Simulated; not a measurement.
The parent structure is TiSi$_{2}$ (space group Cmcm, No. 63; a = 3.5461 Å, b = 13.5634 Å, c = 3.5798 Å). Axes: x, y, z lie along a, b, c of the conventional cell.

Computed with PBE (plane waves to 420 eV, PAW, no spin-orbit coupling).

Base values:

- Pressure = 0.0 GPa
- Shortest interatomic distance = 2.404 Å
- Band gap = zero

Modification: tensor shear ε_yz = +0.42 % (engineering shear γ = 0.0084); the atoms relax in the strained cell.

Question: What happens to the energy relative to the base, pressure, shortest interatomic distance and band gap?

Answer: The energy grows by 0.4 meV/atom; the pressure (mean of the normal stresses, compression positive) remains 0.0 GPa; the shortest interatomic distance falls by 0.007 Å, from 2.404 Å to 2.397 Å; the band gap stays zero.

Without a gap, meshes like the base's 14×14×13 leave anisotropic stresses uncertain by several tenths of a GPa, and small strain energies with them. Stability against distortions was not tested. All final runs are without spin polarisation.

The program is a first-principles code.
